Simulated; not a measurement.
# Step by step: energy of the reaction between neutral defects in C (diamond, Fd-3m)

Subject: the energy of the reaction between neutral defects in C (diamond, Fd-3m). Reaction: 4/3 cell C → cell A + 1/3 cell B. A negative value means that the right-hand side lies lower.

A: a supercell of 216 sites of C (diamond, Fd-3m) with N on a C site (3 C at 1.48 Å); an odd number of electrons; spin state with PBE: parallel moments, net moment 1.0 μB a cell.

B: a supercell of 216 sites of C (diamond, Fd-3m) with N on a C site (4 Si at 1.66 Å); three times Si on a C site (1 N at 1.66 Å and 3 C at 1.73–1.75 Å) and more; the closest two of these centres are 1.7 Å apart, the farthest 2.7 Å; an odd number of electrons; spin state with PBE: no moments, so the odd electron is split evenly between the two spins. An isolated centre of this kind would carry an unpaired spin, and the reaction energy below holds for the state without moments.

C: a supercell of 216 sites of C (diamond, Fd-3m) with N on a C site (2 C at 1.44 Å and 1 Si at 1.66 Å); Si on a C site (1 N at 1.66 Å and 3 C at 1.74 Å); the closest two of these centres are 1.7 Å apart; an odd number of electrons; spin state with PBE: parallel moments, net moment 1.0 μB a cell.

Setting: static, neutral cells (PAW) whose structures rest at the PBE level. The program runs with its PAW set soft_1. Larger cells are relaxed from a start prepared with the learned potential CHGNet, on a coarser mesh till forces fall under 0.03 eV/Å, which some starts already meet. A dispersion term (D3(BJ), or D4 for r2SCAN) was computed beside these levels and is taken off wherever the name lacks it. No search over spin orders was made beyond those shown.

Total energies of the cells in eV, at zero smearing width. They compare only within one column; the weights balance every element.

```json
[
 {"cell": "A: C:N_C", "atoms": "216", "weight": "+1", "PBE": "-54303.64442"},
 {"cell": "B: C:N_C + 4 Si_C", "atoms": "216", "weight": "+1/3", "PBE": "-55830.45790"},
 {"cell": "C: C:N_C + Si_C", "atoms": "216", "weight": "−4/3", "PBE": "-54685.56114"}
]
```

PBE: (-54303.64442) + 1/3 × (-55830.45790) − 4/3 × (-54685.56114) = 0.284 eV.

What follows from the PBE value: Per mole of the reaction as written, 0.284 eV × 96.485 = 27.4 kJ.
